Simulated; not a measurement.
A 71-atom cell of N vacancy in epsilon TaN, charge 0, off equilibrium (a step of a relaxation). All values below come from PBE, PAW (plane waves to 420 eV). 4×4×4 Γ-centred k-points, no spin polarisation. The relaxation began from host sites. No random moves were made, so the site's symmetry is held.

```
71
Lattice="10.455 0.000 0.000 -5.227 9.054 0.000 0.000 0.000 8.764" Properties=species:S:1:pos:R:3 pbc="T T T"
Ta    -0.098     0.169     0.000
Ta     0.010     2.995     1.475
Ta     2.594     1.505     1.459
N      1.973     0.004     0.000
N      1.569     2.741     0.000
Ta    -0.018     0.031     2.863
Ta     0.003     3.022     4.382
Ta     2.619     1.496     4.382
N     -1.040     1.802     2.951
N      2.038    -0.004     2.917
N      1.598     2.746     2.934
Ta    -0.018     0.031     5.901
Ta     0.010     2.995     7.289
Ta     2.594     1.505     7.306
N     -1.040     1.802     5.813
N      2.038    -0.004     5.847
N      1.598     2.746     5.830
Ta    -2.570     4.452     0.000
Ta    -2.628     7.543     1.451
Ta    -0.003     6.033     1.452
N     -3.610     6.252     0.000
N     -0.520     4.490     0.000
N     -1.028     7.280     0.000
Ta    -2.608     4.518     2.914
Ta    -2.615     7.546     4.382
Ta     0.000     6.040     4.382
N     -3.636     6.297     2.921
N     -0.557     4.531     2.922
N     -1.032     7.277     2.914
Ta    -2.608     4.518     5.850
Ta    -2.628     7.543     7.313
Ta    -0.003     6.033     7.312
N     -3.636     6.297     5.844
N     -0.557     4.531     5.842
N     -1.032     7.277     5.850
Ta     5.239    -0.003     0.000
Ta     5.232     3.019     1.452
Ta     7.856     1.489     1.475
N      4.197     1.769     0.000
N      7.296     0.011     0.000
N      6.826     2.695     0.000
Ta     5.229    -0.004     2.920
Ta     5.224     3.019     4.382
Ta     7.836     1.508     4.382
N      4.202     1.774     2.914
N      7.277    -0.011     2.934
N      6.809     2.748     2.922
Ta     5.229    -0.004     5.844
Ta     5.232     3.019     7.312
Ta     7.856     1.489     7.289
N      4.202     1.774     5.850
N      7.277    -0.011     5.830
N      6.809     2.748     5.842
Ta     2.610     4.515     0.000
Ta     2.627     7.560     1.459
Ta     5.236     6.048     1.451
N      1.597     6.304     0.000
N      4.664     4.531     0.000
N      4.237     7.347     0.000
Ta     2.616     4.523     2.920
Ta     2.623     7.534     4.382
Ta     5.227     6.038     4.382
N      1.590     6.301     2.914
N      4.669     4.532     2.914
N      4.211     7.287     2.917
Ta     2.616     4.523     5.844
Ta     2.627     7.560     7.306
Ta     5.236     6.048     7.313
N      1.590     6.301     5.850
N      4.669     4.532     5.850
N      4.211     7.287     5.847
```

Which atoms (counted from 1) feel the largest forces, and how much energy is released by the end of this relaxation?


```csv
atom,Fx,Fy,Fz,size (eV/Å)
Ta6,0.02,-0.04,0.85,0.85
Ta12,0.02,-0.04,-0.85,0.85
Ta1,0.29,-0.50,0.00,0.58
Ta18,-0.21,0.36,0.00,0.42
N21,-0.17,0.29,0.00,0.33
```
Relaxation lowers the energy by 0.10 eV.
